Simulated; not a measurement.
Starting geometry of a relaxation of a model of amorphous carbon (C64), as a machine-learned potential (CHGNet) left it. It is a model cell: composition and starting density were chosen by hand, and all elements were melted together.

```
C
1.0
    8.27172     0.00000     0.00000
    0.00000     8.27172     0.00000
    0.00000     0.00000     8.27172
C
64
Direct
  0.61837   0.23181   0.64106
  0.41525   0.95740   0.03236
  0.11894   0.89448   0.55944
  0.35493   0.23049   0.17784
  0.82986   0.80820   0.89605
  0.30859   0.07759   0.11273
  0.64225   0.07334   0.58310
  0.91645   0.54099   0.36181
  0.53353   0.46227   0.16071
  0.41865   0.68556   0.90155
  0.86929   0.40942   0.67985
  0.77393   0.33624   0.14469
  0.48046   0.33014   0.65030
  0.03044   0.65756   0.41242
  0.66185   0.83338   0.90788
  0.42639   0.55448   0.23776
  0.25596   0.50614   0.23600
  0.87816   0.13451   0.69197
  0.37230   0.52606   0.85219
  0.18908   0.62828   0.36092
  0.58590   0.95907   0.00050
  0.34516   0.80533   0.99926
  0.24654   0.43790   0.92504
  0.05209   0.35659   0.68796
  0.02785   0.59209   0.87630
  0.82996   0.86974   0.52664
  0.32736   0.27019   0.60426
  0.75400   0.57921   0.31682
  0.98209   0.38447   0.32796
  0.98775   0.80605   0.49764
  0.89113   0.66627   0.81611
  0.63607   0.69554   0.37846
  0.31639   0.71866   0.41881
  0.27831   0.84285   0.52114
  0.92769   0.29133   0.19804
  0.19223   0.50817   0.07327
  0.63002   0.57607   0.74988
  0.92515   0.91521   0.98285
  0.69881   0.48027   0.19477
  0.17920   0.35494   0.55507
  0.65023   0.23025   0.09574
  0.10250   0.44738   0.82779
  0.14091   0.05653   0.62269
  0.86281   0.05485   0.05169
  0.79752   0.55830   0.72354
  0.55337   0.95097   0.51632
  0.10468   0.63946   0.01966
  0.18072   0.78566   0.03139
  0.03725   0.17080   0.68542
  0.80112   0.01520   0.60753
  0.98886   0.14785   0.12680
  0.25316   0.32932   0.27188
  0.69491   0.07791   0.05344
  0.09144   0.92076   0.01497
  0.30425   0.10311   0.59924
  0.49373   0.47193   0.73940
  0.57134   0.71303   0.83843
  0.46961   0.67146   0.34551
  0.13438   0.32596   0.39540
  0.49672   0.30142   0.11921
  0.14028   0.06207   0.09453
  0.39103   0.96424   0.54851
  0.77594   0.27576   0.69338
  0.67026   0.82435   0.47409
```

These are PBE-D3(BJ), scalar-relativistic without spin-orbit coupling (plane waves to 420 eV, PAW) values and carry that method's errors. Sampling: one k-point at (1/4, 1/4, 1/4); Fermi-Dirac width 0.05 eV; no spin polarisation. The cell may change its volume, not its shape.

Cut-offs for bonds: C-C 1.76 Å.

Question: What does the relaxation do?

Answer: The energy falls by 57 meV/atom in 12 steps, and the largest force component goes from 2.17 to 0.023 eV/Å. The calculation finished and met its thresholds. The volume changes by +9.3 %, to 618.5 Å³ (the energy change holds a step of up to some meV/atom where a fresh plane-wave basis is taken at the new cell). Stress components of up to 8.1 GPa stay. Mean coordination at one set of cut-offs (metal atoms count anions alone where O, N, F or Cl are present): C 3.03 to 3.03.

Question: Which 12 atoms move most, and how (Å, apart from the cell's own change and a common shift)?

Answer: 
| atom | dx | dy | dz |
|---|---|---|---|
| C18 | 0.06 | 0.15 | -0.46 |
| C63 | 0.05 | 0.07 | -0.32 |
| C12 | -0.06 | -0.14 | 0.27 |
| C50 | 0.02 | 0.11 | -0.28 |
| C39 | -0.03 | -0.17 | 0.25 |
| C38 | -0.07 | -0.11 | 0.24 |
| C54 | -0.10 | -0.09 | 0.22 |
| C9 | 0.03 | -0.14 | 0.21 |
| C5 | -0.04 | -0.09 | 0.23 |
| C44 | -0.07 | -0.12 | 0.21 |
| C41 | -0.03 | -0.11 | 0.20 |
| C3 | 0.05 | 0.09 | -0.20 |
